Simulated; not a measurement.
Input and output of a self-consistent single point for GaPt (P2_13, 8 atoms in the cell) (unnamed code).

Level of theory: LDA (PW92), PAW files made with PBE (plane waves; the unnamed code).

```
CELL_PARAMETERS angstrom
      4.89923     0.00000     0.00000
      0.00000     4.89923     0.00000
      0.00000     0.00000     4.89923
ATOMIC_POSITIONS crystal
  Ga 0.09298 0.09298 0.09298
  Ga 0.40702 0.90702 0.59298
  Ga 0.59298 0.40702 0.90702
  Ga 0.90702 0.59298 0.40702
  Pt 0.39943 0.39943 0.39943
  Pt 0.10057 0.60057 0.89943
  Pt 0.89943 0.10057 0.60057
  Pt 0.60057 0.89943 0.10057
```

Reference input (self-consistent single point, DFT, PBEsol, plane waves, PAW files made with PBE): kpoints.mp_grid.grid = 5 5 5; hamiltonian.xc = pbesol; hamiltonian.pseudopotentials = {kind: paw} (an earlier, softer set of the program's PAW files); scf.occupations.method = gaussian; scf.occupations.width = 0.2 eV. This run's input differs from it in these lines:

Unnamed-code input:
```diff
@@ -17,3 +17,3 @@
 hamiltonian:
-  xc: pbesol
+  xc: lda
   pseudopotentials: { paw: { folder: ./paw }, kind: paw }
```

Log, with long lists cut:

```
SCF iter   1: F=—  HF=-63824.274006 eV  |F-HF|=—  |Δ(HF+E_count)|=         —  Δρ=1.28e-1  dr2=2.49e1  ethr=3.10e-3  ⟨swp⟩=5.3  Hψ=2601  notcnv=0
all-band conjugate gradients solve this SCF's bands
preconditioner: auto → Kerker (q_TF=auto, 2.753 Å⁻¹)
SCF iter   2: F=—  HF=-63819.996100 eV  |F-HF|=—  |Δ(HF+E_count)|=    4.28e0  Δρ=6.44e-2  dr2=6.60e0  ethr=3.10e-3  ⟨swp⟩=2.0  Hψ=1276  notcnv=0  defer=52
   [... lines left out ...]
SCF iter   6: F=—  HF=-63818.357922 eV  |F-HF|=—  |Δ(HF+E_count)|=   1.54e-3  Δρ=4.16e-4  dr2=2.66e-4  ethr=5.21e-6  ⟨swp⟩=2.0  Hψ=1061  notcnv=0  defer=58
SCF iter   7: F=—  HF=-63818.357816 eV  |F-HF|=—  |Δ(HF+E_count)|=   1.05e-4  Δρ=1.29e-4  dr2=1.30e-5  ethr=2.15e-7  ⟨swp⟩=2.0  Hψ=1055  notcnv=0  defer=58
SCF iter   8: F=—  HF=-63818.357803 eV  |F-HF|=—  |Δ(HF+E_count)|=   1.32e-5  Δρ=4.09e-5  dr2=1.03e-6  ethr=1.05e-8  ⟨swp⟩=2.1  Hψ=1070  notcnv=0  defer=58
SCF iter   9: F=-63818.357804 eV  HF=-63818.357804 eV  |F-HF|=1.76e-9  |Δ(HF+E_count)|=   4.62e-7  Δρ=7.79e-6  dr2=4.71e-8  ethr=8.06e-11  ⟨swp⟩=9.9  Hψ=3722  notcnv=0
SCF 1 converged in 9 iterations: F = -63818.357804 eV  dr2 = 4.71e-8
Free energy (F): -63818.357804 eV
Internal energy: -63818.320969 eV  (E = F + TS)
E sigma→0 (E₀):  -63818.339386 eV
Entropy (-TS):   -0.036835 eV (-4.604 meV/atom)
Fermi energy:    18.397787 eV
--- Forces (eV/Å), atoms counted from 1 ---
  atom   1  Ga    -0.00937250    -0.00937250    -0.00937250
  atom   2  Ga     0.00937250     0.00937250    -0.00937250
  atom   3  Ga    -0.00937250     0.00937250     0.00937250
  atom   4  Ga     0.00937250    -0.00937250     0.00937250
  atom   5  Pt    -0.03213741    -0.03213741    -0.03213741
  atom   6  Pt     0.03213741     0.03213741    -0.03213741
  atom   7  Pt    -0.03213741     0.03213741     0.03213741
  atom   8  Pt     0.03213741    -0.03213741     0.03213741
--- Stress (GPa, compression-positive) ---
       -4.307657      -0.000000       0.000000
       -0.000000      -4.307657      -0.000000
        0.000000      -0.000000      -4.307657
  P = ⅓ Tr σ = -4.3077 GPa (-43.077 kbar)
  The stress holds the Pulay correction. Without it, at fixed plane waves, as pw.x and ABINIT print it: P = -4.3565 GPa
```

The run converged in 9 iterations. Against the reference run the pressure goes from 0.42 to -4.31 GPa and the largest force goes from 0.038 to 0.056 eV/Å.

The starting cell comes from a database of computed structures (which also holds hypothetical and non-ambient phases and stackings), without a prior relaxation at this level. Its lattice was rescaled by a random factor within 2.5 % of one. Spin polarisation is off. With a pressure of about -4 GPa the cell is away from its equilibrium volume at this level. The unnamed code's pressure includes its estimate of the finite-basis (Pulay) stress.
